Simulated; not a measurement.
## Several settings converged on LaPd (Cmcm, 4 atoms in the cell)

```
CELL_PARAMETERS angstrom
      1.98699    -5.50052     0.00000
      1.98699     5.50052     0.00000
      0.00000     0.00000     4.64436
ATOMIC_POSITIONS crystal
  La 0.86482 0.13518 0.75000
  La 0.13518 0.86482 0.25000
  Pd 0.58721 0.41279 0.75000
  Pd 0.41279 0.58721 0.25000
```

Base method: LDA (PW92), default PAW files made with PBE (plane waves).

Base settings: basis.ecutwfc = 420 eV; kpoints.mp_grid.grid = 9 9 7; hamiltonian.xc = lda; hamiltonian.pseudopotentials = {kind: paw} (the program's default PAW files); scf.occupations.method = gaussian; scf.occupations.width = 0.1 eV.

Core times come from one kind of shared machine, to one figure; runs under 30 s give none.

**Zone-centre phonons against the cutoff**

In this ladder: phonons.method = dfpt.

The mesh stays at the base's, so the ladder's end is converged at best in this setting alone.

Frequencies are those of the unrelaxed cell, without the LO-TO term of polar crystals.

Only quantities that move along the ladder and can be compared are tabulated.

| basis.ecutwfc | highest zone-centre frequency (cm⁻¹) | lowest optical frequency (cm⁻¹) | core time / last (rough) |
|---|---|---|---|
| 210 eV | 146.7 | 76.3 | 0.3 |
| 250 eV | 113.1 | 62.0 | 0.3 |
| 295 eV | 112.6 | 66.5 | 0.4 |
| 420 eV | 113.8 | 66.3 | 0.7 |
| 505 eV | 113.9 | 66.3 | 1 |

Coarsest basis.ecutwfc that holds the highest zone-centre frequency within 5 cm⁻¹ of the last step, with all finer ones: 250 eV, at about 0.3 of the last step's time; the step before is off by 33 cm⁻¹.

Coarsest basis.ecutwfc that holds the lowest optical frequency within 1 cm⁻¹ of the last step, with all finer ones: 295 eV, at about 0.4 of the last step's time; the step before is off by 4.3 cm⁻¹.

**The force threshold of a relaxation**

On LaPd (Cm, 4 atoms in the cell): one atom moved by 0.15 angstrom.

In this ladder: relax = atoms.

The mesh stays at the base's, so the ladder's end is converged at best in this setting alone.

Only quantities that move along the ladder and can be compared are tabulated.

```csv
relax.f_tol,largest force left (eV/Å),relaxation steps,core time / last (rough)
0.2 eV/Å,0.0103,3,0.6
0.05 eV/Å,0.0093,4,0.7
0.02 eV/Å,0.0092,4,0.7
0.001 eV/Å,0.0007,6,1
```

The largest force left is what the threshold limits, so it has no converged value of its own: each run ends with it below the threshold, at the looser ones well below, here after 3 steps at 0.2 eV/Å and 6 at 0.001 eV/Å.

On the base run: the starting cell comes from a database of computed structures (which also holds hypothetical and non-ambient phases and stackings), without a prior relaxation at this level. Its lattice was rescaled by up to half a per cent. Spin polarisation is off. In the base run, with a pressure of about -5 GPa the cell is away from its equilibrium volume at this level.

Keys are those of the program.
